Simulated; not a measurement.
For AuBr (I4₁/amd, No. 141; start mp-570140; the body-centred form, AuCl type), LDA (plane waves, PAW) gives:

| Item | Value |
|---|---|
| equilibrium lattice constant a | 6.832 Å |
| lattice parameter c | 8.836 Å |

Problem. What does PBE-D4 (PAW) give for the same quantities?

Solution. 
- lattice constant a: 7.031 Å (increases by 2.9 %)
- lattice parameter c: 9.058 Å (rises by 2.5 %)

Changes are worked out from the printed values.

Unless a cell is named, each level is at its own relaxed cell (LDA 25.78, PBE-D4 27.99 Å³/atom).

Levels without +SOC leave out spin–orbit coupling, which shifts energies and cells of such heavy elements.

Caveats: the relaxation could not lower the start's symmetry, so the cell can be a saddle point above a distorted one (LDA, PBE-D4). The program's density-functional and Hartree–Fock values are scalar-relativistic unless marked +SOC, with PAW data made under PBE.

A start named mp-… is a Materials Project structure, which can be a computed phase never made.
